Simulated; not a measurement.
A structure of GaN 3C slid on a glide plane (in a parent form that need not be the stable one) off equilibrium:

```yaml
crystal:
  lattice:
    - [3.21627, 0.00000, 0.00000]
    - [-1.60813, 2.78537, 0.00000]
    - [0.96488, 0.00000, 15.75644]
  atoms:
    - { symbol: Ga, position: [0.00000, 0.00000, 0.00000] }
    - { symbol: N, position: [0.96250, 0.00000, 0.12500] }
    - { symbol: Ga, position: [0.28333, 0.66667, 0.16667] }
    - { symbol: N, position: [0.24583, 0.66667, 0.29167] }
    - { symbol: Ga, position: [0.56667, 0.33333, 0.33333] }
    - { symbol: N, position: [0.52917, 0.33333, 0.45833] }
    - { symbol: Ga, position: [0.85000, 0.00000, 0.50000] }
    - { symbol: N, position: [0.81250, 0.00000, 0.62500] }
    - { symbol: Ga, position: [0.13333, 0.66667, 0.66667] }
    - { symbol: N, position: [0.09583, 0.66667, 0.79167] }
    - { symbol: Ga, position: [0.41667, 0.33333, 0.83333] }
    - { symbol: N, position: [0.37917, 0.33333, 0.95833] }
```

Computed with PBE (plane waves to 420 eV, PAW). No spin–orbit coupling. Its k-point mesh 9×9×2, Fermi–Dirac width 0.01 eV.

### Question
What forces act on the atoms (eV/Å, in the order given)?

### Answer
| atom | Fx | Fy | Fz |
|---|---|---|---|
| Ga1 | -21.854 | -31.796 | 22.215 |
| N2 | -0.443 | -0.557 | 0.211 |
| Ga3 | 0.065 | 0.005 | 0.060 |
| N4 | -0.031 | -0.027 | -0.026 |
| Ga5 | 0.005 | 0.007 | 0.031 |
| N6 | -0.003 | -0.002 | -0.031 |
| Ga7 | 0.001 | 0.001 | 0.031 |
| N8 | 0.000 | 0.002 | -0.030 |
| Ga9 | -0.001 | 0.007 | 0.035 |
| N10 | -0.010 | 0.023 | -0.014 |
| Ga11 | 0.187 | 0.249 | 0.049 |
| N12 | 22.083 | 32.089 | -22.530 |
